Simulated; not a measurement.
# A computed series for Cd: response to strain

The reference is Cd in the hcp (Mg type) structure (space group P6_3/mmc, No. 194; a = 3.0294 Å, c = 5.7589 Å; relaxed with 0.1 eV smearing). Axes: x lies along a and z along c of the hexagonal cell.

Strains are applied to the cell and any free atomic positions relax; under biaxial strain the out-of-plane vector relaxes too.

The values are results of PBE, no spin-orbit coupling, not measurements.

```json
[
 {"biaxial strain, plane normal [001], relaxed out of plane (%)": "0", "out-of-plane strain (%)": "0.00"},
 {"biaxial strain, plane normal [001], relaxed out of plane (%)": "0.5", "out-of-plane strain (%)": "-0.79"},
 {"biaxial strain, plane normal [001], relaxed out of plane (%)": "1", "out-of-plane strain (%)": "?"},
 {"biaxial strain, plane normal [001], relaxed out of plane (%)": "1.5", "out-of-plane strain (%)": "-2.46"},
 {"biaxial strain, plane normal [001], relaxed out of plane (%)": "2", "out-of-plane strain (%)": "-3.42"},
 {"biaxial strain, plane normal [001], relaxed out of plane (%)": "2.5", "out-of-plane strain (%)": "-4.38"},
 {"biaxial strain, plane normal [001], relaxed out of plane (%)": "3", "out-of-plane strain (%)": "-5.20"}
]
```

Task: Fit ε⊥ = −νε + γε² (strains in %) to the rows shown and predict the withheld row.

Result: Least squares on the printed values gives ν = 1.60 (the biaxial Poisson response) and γ = -0.051 (largest residual 0.07 %); this predicts -1.65 %, and the run gives -1.58 %, 0.07 higher.

No phonon test of stability was made.
